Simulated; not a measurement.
Functionals compared on the (100) surface of rutile IrO2 in its 1x1 cell (cut with top plane O, bottom plane O), outermost plane spacing 0.87 Å in the ideal cut, in the program (plane waves, PAW). The structure was relaxed with PBE; the other rows are single points on it, each with its references at the same level. Cutoff 420 eV (500 eV for r2SCAN).

Model: 15-atom slab, Ir5O10, 10.8 Å thick at the start, 12x8x1 mesh, Fermi-Dirac 0.1 eV, dipole correction, all atoms relaxed; start symmetry kept, larger cells not searched; no spin, no spin-orbit, no U. These notes are the PBE run's.

```
functional  surface energy (J/m²)  work function of the top face (eV)          rough cost of the single point
----------  ---------------------  ----------------------------------  --------------------------------------
PBE                          1.91                                6.08                                       –
LDA                          2.59                                6.46          around 70 core-seconds (rough)
PBEsol                       2.25                                6.15          around 60 core-seconds (rough)
RPBE                            ?                                   ?  about 70 core-seconds (a rough figure)
r2SCAN                       2.42                                6.24                roughly 2.2 core-minutes
```

What belongs in the gaps?


- RPBE, surface energy (J/m²): 1.60
- RPBE, work function of the top face (eV): 5.94

The program is a first-principles code.
